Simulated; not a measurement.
MgSe (P6₃mc, No. 186, 4 atoms in the cell; start mp-1018040; a measured phase of this formula has another space group) was calculated with LDA (PAW).

Numerical settings: plane-wave cutoff 520 eV, 12×12×6 k mesh (along the axes of the cell as run), Fermi–Dirac smearing 0.01 eV, scalar-relativistic PAW data made under PBE.

Cell (relaxed with PBEsol):

Space group P6₃mc (No. 186); a = b = 4.2193 Å, c = 6.7846 Å, α = β = 90.00°, γ = 120.00°

```json
[
 {"atom": "Mg", "site": "2b", "symmetry": "3m.", "x": "0.6667", "y": "0.3333", "z": "0.4977"},
 {"atom": "Se", "site": "2b", "symmetry": "3m.", "x": "0.3333", "y": "0.6667", "z": "0.3773"}
]
```

Problem. What does this level give for the band gap?

Solution. 
* **band gap**: 2.40 eV (direct)

Note: cell and atoms aren't relaxed at this level (pressure -1.6 GPa).

Spin–orbit coupling is not included.

Computed values are for the static lattice.

Cost on a shared machine: roughly 27 core-seconds.

A start named mp-… is a Materials Project structure, which need not be a measured phase.

The program is an electronic-structure code.
